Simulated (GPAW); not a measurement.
Input and output of a self-consistent single point for InF3 (R-3c, 8 atoms in the cell) (GPAW).

Method of the run: PBEsol, GPAW PAW datasets PBEsol (made by gpaw-setup) (plane waves; GPAW).

```
CELL_PARAMETERS angstrom
      2.60214     1.50235     4.90751
     -2.60214     1.50235     4.90751
      0.00000    -3.00469     4.90751
ATOMIC_POSITIONS crystal
  In 0.50000 0.50000 0.50000
  In 0.00000 0.00000 0.00000
  F  0.39571 0.75000 0.10429
  F  0.60429 0.25000 0.89571
  F  0.10429 0.39571 0.75000
  F  0.89571 0.60429 0.25000
  F  0.75000 0.10429 0.39571
  F  0.25000 0.89571 0.60429
```

Reference input (self-consistent single point, DFT LDA (Perdew-Wang 92), plane waves, GPAW PAW datasets LDA (gpaw-data 1.0.1)): mode = pw; ecut = 950 eV; xc = LDA; kpts = 5 5 5; mesh shift (steps) = 0 0 0; occupations.name = fermi-dirac; occupations.width = 0.05 eV; nbands = -6; convergence.density = 1e-05 e/electron; convergence.bands = -4; symmetry.symmorphic = false; symmetry.tolerance = 0.0005. This run's input differs from it in these lines:

```diff
@@ -19,3 +19,3 @@
 calc = GPAW(mode=PW(950),
-            xc='LDA',
+            xc='PBEsol',
             kpts=(5, 5, 5),
```

Its files differ too (potentials: GPAW PAW datasets PBEsol (made by gpaw-setup)).

The program printed (abridged):

```
     iter     time        total  log10-change:
                         energy   eigst   dens
iter:   1 --:--:--   -42.021414   -0.10
iter:   2 --:--:--   -41.095781   -1.09  -1.10
iter:   3 --:--:--   -38.403625   -0.16  -1.15
iter:   4 --:--:--   -38.738011   -0.42  -1.43
iter:   5 --:--:--   -38.390617   -0.68  -1.58
iter:   6 --:--:--   -38.286939   -1.84  -2.02
iter:   7 --:--:--   -38.328089   -1.81  -2.56
iter:   8 --:--:--   -38.284640   -1.93  -2.18
iter:   9 --:--:--   -38.284362   -3.92  -3.23
iter:  10 --:--:--   -38.284266c  -5.28  -3.40
iter:  11 --:--:--   -38.284241c  -5.45  -3.47
iter:  12 --:--:--   -38.284233c  -4.65  -3.81
iter:  13 --:--:--   -38.284220c  -5.44  -3.89
iter:  14 --:--:--   -38.284218c  -7.26  -4.35
iter:  15 --:--:--   -38.284218c  -7.26  -4.37
iter:  16 --:--:--   -38.284218c  -7.27  -4.51
iter:  17 --:--:--   -38.284218c  -7.52c -4.54
iter:  18 --:--:--   -38.284218c  -8.73c -4.53
iter:  19 --:--:--   -38.284218c  -8.30c -4.55
iter:  20 --:--:--   -38.284218c  -7.55c -4.82
iter:  21 --:--:--   -38.284218c  -7.73c -4.97
iter:  22 --:--:--   -38.284218c  -7.84c -4.96
iter:  23 --:--:--   -38.284218c  -8.47c -5.21c
Converged after 23 iterations.

Dipole moment: (0.000000, -0.000000, 0.000003) |e|*Ang

Energy contributions relative to reference atoms: (reference = -336041.297315)

Kinetic:        +89.306749
Potential:      -82.039672
External:        +0.000000
XC:             -45.330161
Entropy (-ST):   -0.000000
Local:           -0.221135
SIC:             +0.000000
--------------------------
Free energy:    -38.284218
Extrapolated:   -38.284218

Showing only first 2 kpts
 Kpt  Band  Eigenvalues  Occupancy
  0    32     -0.71483    2.00000
  0    33     -0.71482    2.00000
  0    34      3.47416    0.00000
  0    35      8.94591    0.00000

  1    32     -0.85026    2.00000
  1    33     -0.72498    2.00000
  1    34      4.84750    0.00000
  1    35      7.53681    0.00000

Fermi level: 0.97791

Gap: 4.179 eV
Transition (v -> c):
   [... lines left out ...]
Direct gap: 4.189 eV
   [... lines left out ...]
  2 F    -0.02785   -0.04824    0.00000
  3 F     0.02785    0.04824    0.00000
  4 F     0.05571   -0.00000    0.00000
  5 F    -0.05571    0.00000    0.00000
  6 F    -0.02785    0.04824   -0.00000
  7 F     0.02785   -0.04824    0.00000

Stress tensor:
     0.008546    -0.000000     0.000000
    -0.000000     0.008546     0.000000
     0.000000     0.000000     0.010346
Stress (GPa, Voigt): [ 1.3691  1.3691  1.6576  0.      0.     -0.    ]
```

The run converged in 23 iterations. GPAW prints stress with tension positive. Against the reference run the largest force goes from 0.226 to 0.056 eV/Å and the gap on the mesh goes from 4.027 to 4.179 eV.

At such cutoffs GPAW's stress carries a finite-basis (Pulay) error, which enters relaxed cells too; its log prints stress with tension positive.

The starting cell comes from a database of computed structures (which also holds hypothetical and non-ambient phases and stackings), without a prior relaxation at this level.

Cost on one core of a shared machine: roughly 3 min.
